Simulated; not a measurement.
## SrSnO₃ (I4/mcm, No. 140, 10 atoms in the cell; start mp-12867; a measured phase of this formula has another space group): properties by level of theory

| level (code) | equilibrium lattice constant a (Å) | c axis length (Å) |
|---|---|---|
| LDA | 5.601 | 8.168 |
| PBE-D3(BJ) | 5.692 | 8.293 |
| PBE-D4 | 5.695 | 8.298 |

Caveats: the relaxation could not lower the start's symmetry, so the cell can be a saddle point above a distorted one (LDA, PBE-D3(BJ), PBE-D4). The program's density-functional and Hartree–Fock values are scalar-relativistic unless marked +SOC, with PAW data made under PBE.

The computed numbers hold no vibrational or temperature effects.

A start named mp-… is a Materials Project structure, which need not be a measured phase.

The program is an electronic-structure code.
